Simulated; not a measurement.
**Point defect V_Ti+Al_Ti in hcp Ti**

Computed with PBE, PAW (plane waves to 420 eV). Cell and caveats: 48-site cell; 4×4×4 shifted k-points; start: the Ti site; Ti 2.94 Å away; no Hubbard U; energies good to tenths of an eV; the relaxation kept the symmetry of the starting site; relaxed from one start, so a lower configuration may exist; flagged in the runs: a host that isn't quite at rest in this cell.

Neighbours after relaxation, in Å: of the emptied site: Ti 2.84, Ti 2.84, Ti 2.87, Ti 2.87, Ti 2.88, Ti 2.90, Ti 2.90, Ti 2.91 (the shell may go on); of the Al atom: Ti 2.83, Ti 2.85, Ti 2.85, Ti 2.85, Ti 2.85, Ti 2.88, Ti 2.88, Ti 2.89 (the shell may go on).

Formation energies E_f are those of the neutral cell. Chemical conditions: impurity bounded by its compound with the host (Δμ(Ti) = 0.00 eV, Δμ(Al) = -1.12 eV, bounded by Ti3Al (P6_3/mmc); only phases computed here count, gases as isolated molecules at 0 K). Reference phases: Al: fcc Al, Ti: hcp Ti.

The name describes the start; the neighbours show where the atoms ended.

```
charge         moment (μB)  largest move off a lattice site (Å)  E_f, impurity bounded by its compound with the host (eV)
------  ------------------  -----------------------------------  --------------------------------------------------------
0       not spin-polarised                                 0.07                                                      2.43
```

Flagged in the runs: a host that isn't quite at rest in this cell.

All states together cost around 30 core-minutes (rough).
